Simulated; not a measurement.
**F on the 1x1 (110) surface of rutile TiO2 (cut with top plane O), one in a 2x1 cell, started at the site 'over O at depth 1.2 Å'**

Host crystal: rutile TiO2, with a band gap (PBE, scalar-relativistic without spin-orbit coupling).

All values below come from r2SCAN, at the PBE geometry and the start's symmetry (plane waves to 500 eV, PAW).

Set-up: 49 atoms, 12.7 Å thick at the start under the adsorbate; mesh 4x3x1; 0.01 eV smearing; dipole correction on; single point; on the structure that PBE left under its start's symmetry; spin-polarised, ending with about 1.0 μB a cell; orders that need a larger cell were not tried, no spin-orbit, no U, no dispersion correction. The program's check for a lower electronic state was not made. At the end it is bonded to 2 Ti. In PBE it is, or lies within 0.03 eV of, the lowest of the starts that converged; the order may differ at this level. The mirror plane of the start holds F midway between the two Ti, so it could not slide onto one of them; a site on top of a single Ti may be lower, and this adsorption energy need not be that of the most stable site.

| Quantity | Result |
|---|---|
| adsorption energy against ½ F2(g) at the same level | -0.29 eV |
| change of the step from the bottom to the top vacuum level, against the clean slab | 0.67 eV |
| height of the binding atom over the mean of the host atoms within 0.3 Å of the top one | 0.272 Å |
| magnetic moment of the cell | 1.00 μB |
| nearest host atoms of the binding atom | O at 2.04 Å, Ti at 2.33 Å, Ti at 2.33 Å |
| note | in the relaxation the adsorbate left its starting site by 0.8 Å |

A negative adsorption energy means that the adsorbate is more stable on the surface than in its reference.
